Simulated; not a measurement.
```yaml
crystal:
  lattice:
    - [3.06792, 0.00000, 0.00000]
    - [0.00000, 3.06792, 0.00000]
    - [0.00000, 0.00000, 25.36047]
  atoms:
    - { symbol: Mg, position: [0.00000, 0.00000, 0.00117] }
    - { symbol: O, position: [0.50000, 0.50000, 0.00131] }
    - { symbol: Mg, position: [0.50000, 0.50000, 0.08413] }
    - { symbol: O, position: [0.00000, 0.00000, 0.08412] }
    - { symbol: Mg, position: [0.00000, 0.00000, 0.16693] }
    - { symbol: O, position: [0.50000, 0.50000, 0.16693] }
    - { symbol: Mg, position: [0.50000, 0.50000, 0.24973] }
    - { symbol: O, position: [0.00000, 0.00000, 0.24973] }
    - { symbol: Mg, position: [0.00000, 0.00000, 0.33253] }
    - { symbol: O, position: [0.50000, 0.50000, 0.33255] }
    - { symbol: Mg, position: [0.50000, 0.50000, 0.41550] }
    - { symbol: O, position: [0.00000, 0.00000, 0.41535] }
    - { symbol: Ti, position: [0.00000, 0.00000, 0.50415] }
    - { symbol: N, position: [0.50000, 0.50000, 0.49998] }
    - { symbol: Ti, position: [0.50000, 0.50000, 0.58420] }
    - { symbol: N, position: [0.00000, 0.00000, 0.58379] }
    - { symbol: Ti, position: [0.00000, 0.00000, 0.66589] }
    - { symbol: N, position: [0.50000, 0.50000, 0.66754] }
    - { symbol: Ti, position: [0.50000, 0.50000, 0.75078] }
    - { symbol: N, position: [0.00000, 0.00000, 0.74913] }
    - { symbol: Ti, position: [0.00000, 0.00000, 0.83246] }
    - { symbol: N, position: [0.50000, 0.50000, 0.83288] }
    - { symbol: Ti, position: [0.50000, 0.50000, 0.91252] }
    - { symbol: N, position: [0.00000, 0.00000, 0.91669] }
```

Level of theory: PBE (plane waves to 420 eV, PAW). Scalar-relativistic, without spin–orbit coupling; the runs are not spin-polarised. Its k-point mesh 12×12×2, Fermi–Dirac width 0.05 eV.

Question: This cell holds two materials in layers. Name them, and give its band alignment.

Answer: A (001) superlattice of 6 layers of MgO and 6 of TiN (both in the rock salt type), in-plane lattice that of MgO strained by +2 %; the cell holds Mg6O6Ti6N6. TiN is a metal, and barriers are from its Fermi level to the edges of the other layer.
strain of bulk MgO held on this lattice, in plane and along the normal: +2.00 %, then -1.27 %
strain of bulk TiN held on this lattice, in plane and along the normal: +2.16 %, then -0.88 %
hole barrier (PBE): 3.34 eV
electron barrier (PBE): 0.84 eV
